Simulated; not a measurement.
Base system: Ru in the hcp (Mg type) structure (space group P6_3/mmc, No. 194; a = 2.722 Å, c = 4.294 Å; relaxed with 0.1 eV smearing). Axes: x lies along a and z along c of the hexagonal cell.

(Cell as relaxed with PBE.)

Levels (PAW): PBE (420 eV, no spin-orbit coupling); r2SCAN (500 eV, no spin-orbit coupling).

Each level relaxes its own structure.

| base | PBE | r2SCAN |
|---|---|---|
| volume per atom | 13.78 Å³ | 13.50 Å³ |
| lattice parameter a | 2.722 Å | 2.704 Å |
| band gap | zero | zero |

Modification: uniaxial strain ε_xx = +5.75 %, all other strain components held at zero, atoms relaxed at fixed cell.

```tsv
quantity	PBE	r2SCAN
energy relative to the base (free energy F)	+67 meV/atom	+70 meV/atom
pressure (mean of the normal stresses, compression positive)	-14.1 GPa	-15.3 GPa
shortest interatomic distance	2.671 Å	2.652 Å
band gap	zero	zero
```

PBE's energy relative to the base lies 3.7 meV/atom below r2SCAN's; PBE's pressure lies 1.2 GPa above r2SCAN's; PBE's shortest interatomic distance lies 0.0185 Å above r2SCAN's (0.7 %); the two agree on the band gap. Neither level is exact; r2SCAN is the comparison here, not a measurement.

No phonon test of stability was made. All final runs are without spin polarisation.
